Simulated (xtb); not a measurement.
xtb 6.7.1, GFN2-xTB: Ti(OtBu)2(NEtMe)2 (CC[N](C)[Ti]([O]C(C)(C)C)([O]C(C)(C)C)[N](C)CC), 53 atoms. The geometry is a generated start, not checked to be a minimum at this level.

```
Property                                                                                                       Result
------------------------  -------------------------------------------------------------------------------------------
method                                                                                                       GFN2-xTB
--acc                                                                                                     1 (default)
--etemp (K)                                                                                             300 (default)
detailed input (--input)  none: ANC optimiser, Lindh (1995) Hessian, microcycle=20, maxdispl=1.0, hlow=0.01 (default)
basis functions                                                                                                   116
valence electrons                                                                                                 116
```

Charge 0 and multiplicity 1 are set for this test and not shown to be the ground state.

The structure is relaxed from this start with --opt LEVEL for the levels crude, sloppy, loose, lax, normal, tight, vtight, extreme, once each. Up to the end of the extreme run atoms move by at most 0.56 Å along an axis.

**Question.** What is the loosest level that ends within 1 meV of the extreme run, and how many cycles does it take?

**Answer.** normal: 29 cycles against 54, ending 0.61 meV above.

```csv
level,cycles,energy above the extreme run (meV),gradient norm (eV/Å)
crude,1,13,0.12
sloppy,1,13,0.12
loose,1,13,0.12
lax,1,13,0.12
normal,29,0.61,0.031
tight,37,0.12,0.0083
vtight,46,0.025,0.0050
extreme,54,—,0.0022
```
